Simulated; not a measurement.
## O vacancy (V_O) in metastable alpha cristobalite

These are PBE, PAW (plane waves to 420 eV) values and carry that method's errors. The supercell holds 96 host sites (2×2×2 repeats of a cell of 12 atoms), with a 2×2×2 shifted k-point sampling for the final energies. Site at the start: the O site. Energies of charged states are corrected for periodic images (point charge plus alignment at distant sites). Dielectric constants: PBE linear response of the host. Host gap at this level: 5.51 eV. Finite-size and sampling errors can reach tenths of an eV here. PBE underestimates the host's gap, which shifts levels and can delocalise carriers. Spin–orbit coupling is left out. Each state is the lowest found from its start.

Formation energies E_f are given with the Fermi level at the valence-band maximum. Chemical conditions: O-rich (Δμ(O) = 0.00 eV; only phases computed here count, gases as isolated molecules at 0 K); Si-rich (Δμ(O) = -4.17 eV; only phases computed here count, gases as isolated molecules at 0 K). Reference phases: O: O2 molecule in a box.

In at least one state atoms left their starting sites on relaxation (a large move, or an atom on the emptied site), so the name describes the start.

Charges with a result: +1, 0, −1. Others weren't obtained, and one of them could lie lower, also by skipping a charge.

The +2 state was run but could not be aligned with the host and is left out, so the set of levels is incomplete.

| charge | moment (μB) | largest move off a lattice site (Å) | image correction with alignment (eV) | E_f, O-rich (eV) | E_f, Si-rich (eV) |
|---|---|---|---|---|---|
| +1 | 1.0 | 0.92 | 0.32 | 4.87 | 0.70 |
| 0 | not spin-polarised | 0.89 | 0.00 | 5.00 | 0.82 |
| −1† | 1.0 | 1.60 | 0.45 | – | – |

† Not settled in this cell, so no level is given: charge −1: level within 0.1 eV of a band edge or past it.

No other site or start that was run ended lower by more than 0.1 eV.

Transition levels: none is settled. The energies put ε(+1/0) 0.12 eV above the valence-band maximum, which is less than the finite-size and alignment errors. This run can't tell a level in the gap from a hole in the valence band, and without the +2 state it needn't be a thermodynamic level.

Flagged in the runs: a doubtful potential alignment, a host whose relaxation on this sampling wasn't shown to rest, a strain field that reaches the edge of the cell.
